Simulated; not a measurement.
Amorphous Ti$_{36}$O$_{72}$, 108 atoms at 3.74 g/cm³, one PBE-relaxed geometry, zone centre. Methods: PBE, scalar-relativistic without spin-orbit coupling; r2SCAN, scalar-relativistic without spin-orbit coupling. Plane waves to 420 eV (r2SCAN 500 eV). At PBE the levels at both edges of the gap are localised (band-tail or defect states), and the nearest spread-out levels lie 2.8 eV apart at the zone centre. The higher rungs were started with moments on some atoms, which died out.

The cell was made by melting and quenching with the CHGNet potential and then relaxed with DFT. O atoms were pushed apart under 1.9 Å during the dynamics, to hinder bonds among them. The hot cell started wider than the set density and was brought back towards it in steps. It is the lowest in DFT energy of 4 quenches. It is a model cell: composition and starting density were chosen by hand, and all elements were melted together. No dispersion term was used. A short ab initio anneal came between quench and relaxation. Its density started from a set value of 3.74 and ended at 3.74 g/cm³. Cooling (nominally 99 K/ps over its main leg) ran many orders faster than in experiment, which tends to leave more defects and strain. Values belong to this one cell and scatter from quench to quench. The volume was held where the preparation left it and the shape relaxed, at a PBE pressure of 2.3 GPa. Stress components on the final sampling reach 2.3 GPa.

The relaxation ran on the zone centre alone. At PBE the gap between localised states is 2.38 eV on a 2×2×2 Γ-centred mesh, and the spacing at the zone centre alone 2.43 eV.

Question: What zone-centre spacing does r2SCAN give, roughly?

Answer: 2.74 eV (+0.32 eV against PBE).

The highest filled and the lowest empty state spread over these numbers of atoms (participation numbers): PBE: 7.0 and 9.4; r2SCAN: 7.1 and 9.3.
